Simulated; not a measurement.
**Cs2AgBiBr6: strain along the normal**

Cs2AgBiBr6 (Fm-3m, 33.242 Å³/atom and stress up to 0.01 GPa in the relaxed cell) under an equal strain ε in the (111) plane with the normal axis free, as in a coherent film. LDA in a plane-wave DFT program (PAW, default set), 420 eV, 5×5×5 Γ-centred mesh, Fermi-Dirac smearing 0.05 eV; ions are relaxed, or left where forces stay under 0.02 eV/Å, within the symmetry of each cell. Against the start cell, which lies near the measured one, the relaxed cell differs by -6.2 % in volume; the values below rest on it.

Here s stands for strain and y for normal strain.

| strain (%) | normal strain (%) |
|---|---|
| -2.50 | ? |
| -1.25 | 1.62 |
| -0.63 | 0.80 |
| 0.00 | 0.00 |
| 0.63 | -0.83 |
| 1.25 | -1.62 |

The 5 complete rows are fitted with a straight line, y against s. Means: s 0, y -0.006. About the means, the sum of products is -5.0769 and the sum of squares of s is 3.9188; the slope is their ratio. Least squares gives y = -0.006 - 1.2955·s. Residuals (row less fit): 0.007, -0.010, 0.006, -0.008, 0.005; standard error 0.010 (degrees of freedom: 3). The slope, -1.296 ± 0.005, is the elastic response of the normal axis.

Task: Estimate the missing y (s = -2.50); what did the run itself give?

Result: y = -0.006 - 1.2955 × (-2.50) = 3.233%. The calculation gives 3.30%, 0.067% above the prediction (1.4 % of the range of y in the table). The row lies outside the fitted rows, so this is an extrapolation. From the scatter of the fitted rows alone, a prediction at this place has a standard error of 0.016%, so the miss is 4.2 times that.

A polynomial of degree 2 through the 8 other runs of the series gives 3.33 there. The primitive cell can neither tilt nor turn polar against its symmetry, as such crystals can under strain. The start is a measured cell from the literature; how it stands against other phases or cation orders wasn't checked. Spin-orbit coupling is left out, which can shift these values for the heavy elements here. Rows are the converged runs of the series near zero and its far end, less any whose ions stayed unrelaxed beside relaxed ones; series whose fitted rows scatter by over a few per cent of the range, as at a crossing or softening among them, aren't shown in this form. Most that stay on the fit to the last digits aren't either.
